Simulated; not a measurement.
The structure below was relaxed with LDA, no spin-orbit coupling, at pressure 4.5 GPa.

```
CELL_PARAMETERS angstrom
      4.68911     0.00000     0.00000
     -2.34456     4.06089     0.00000
      0.00000     0.00000     5.24366
ATOMIC_POSITIONS crystal
  Si 0.00000 0.45109 0.33333
  Si 0.54891 0.54891 0.00000
  Si 0.45109 0.00000 0.66667
  O  0.29696 0.40189 0.23667
  O  0.59811 0.89507 0.90333
  O  0.70304 0.10493 0.43000
  O  0.89507 0.59811 0.09667
  O  0.40189 0.29696 0.76333
  O  0.10493 0.70304 0.57000
```

Q: Find the space group and the Wyckoff positions.

A: Space group P3₂21 (No. 154); a = b = 4.689 Å, c = 5.244 Å, α = β = 90.00°, γ = 120.00°

| atom | site | symmetry | x | y | z |
|---|---|---|---|---|---|
| Si | 3a | .2. | 0.5489 | 0.5489 | 0.0000 |
| O | 6c | 1 | 0.2970 | 0.4019 | 0.2367 |

Load acts through the strain it causes; cell and atoms are relaxed under it. Stability against distortions was not tested. The cell was made from SiO₂ (space group P3_221, No. 154) by this change: pressure 4.5 GPa.
